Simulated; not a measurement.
Formation energy of the localised charge states of O vacancy + N on the O site + N on the O site in metastable polar orthorhombic ZrO2 (start: the O(1) site; O(2) 2.56 Å away; O(1) 2.84 Å away; 96-site cell, 2×2×2 shifted sampling) against the Fermi level, Zr-rich (Δμ(O) = -5.09 eV, Δμ(N) = -3.46 eV, bounded by rock-salt ZrN; only phases computed here count, gases as isolated molecules at 0 K). Computed with PBE, PAW (plane waves to 420 eV).

Charges with a result: +1, 0, −1. Others weren't obtained, and one of them could lie lower, also by skipping a charge.

Cell and caveats: 96-site cell; 2×2×2 shifted k-points; charged states image-corrected; not converged in cell size; flagged in the runs: a host whose relaxation on this sampling wasn't shown to rest, a strain field that reaches the edge of the cell.

| E_F − E_VBM (eV) | q = +1 | q = 0 | q = −1 |
|---|---|---|---|
| 0.00 | 2.45 | 3.54 | 6.54 |
| 0.42 | 2.87 | 3.54 | 6.12 |
| 0.85 | 3.30 | 3.54 | 5.69 |
| 1.27 | 3.72 | 3.54 | 5.27 |
| 1.70 | 4.15 | 3.54 | 4.84 |
| 2.12 | 4.57 | 3.54 | 4.42 |
| 2.55 | 5.00 | 3.54 | 3.99 |
| 2.98 | 5.42 | 3.54 | 3.57 |
| 3.40 | 5.85 | 3.54 | 3.14 |

Crossings of the lowest lines: (+1/0) at 1.09 eV; (0/−1) at 3.01 eV.
